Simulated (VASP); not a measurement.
## GaSb: band gap against strain

GaSb (zinc blende, F-43m, 28.754 Å³/atom and stress up to 0.22 GPa in the relaxed cell, cube axes along x, y and z) under a strain ε along a cube axis (axis z), the other axes held. r2SCAN in VASP (plane waves, PAW), 480 eV, 10×10×10 Γ-centred mesh, Gaussian smearing 0.05 eV; ions are relaxed, or left where forces stay under 0.02 eV/Å, within the symmetry of each cell. Gaps are the smallest on the run's k-mesh, which can miss an edge that lies off it, without spin-orbit coupling; in all rows the valence edge lies at Γ and the conduction edge at Γ.

Here s stands for strain and Eg for gap.

| strain (%) | gap (eV) |
|---|---|
| -3.00 | ? |
| -1.50 | 0.468 |
| -1.00 | 0.450 |
| -0.50 | 0.433 |
| 0.00 | 0.415 |

Fit Eg of the 4 rows that show it with a straight line. Means: s -0.75000, Eg 0.4415. About the means, the sum of products is -0.044000 and the sum of squares of s is 1.2500; the slope is their ratio. Least squares gives Eg = 0.4151 - 0.03520·s. Residuals (row less fit): 0.0001, -0.0003, 0.0003, -0.0001; standard error 0.0003 (degrees of freedom: 2). Over these rows the gap moves by -3.52 ± 0.03 eV per unit strain.

Problem. Predict the withheld Eg at s = -3.00 from the fit, and compare with the calculation.

Solution. Eg = 0.4151 - 0.03520 × (-3.0) = 0.5207 eV. The calculation gives 0.520 eV, 0.0007 eV below the prediction (0.7 % of the range of Eg in the table). The row lies outside the fitted rows, so this is an extrapolation. The scatter of the fitted rows lies at the last printed digit.

Spin-orbit coupling is left out, which can shift this property for GaSb. Rows are the converged runs of the series near zero and its far end; series whose fitted rows scatter by over a few per cent of the range, as at a crossing or softening among them, aren't shown in this form, nor equations of state whose B0' disagrees with the runs' pressures. Most that stay on the fit to the last digits aren't either.
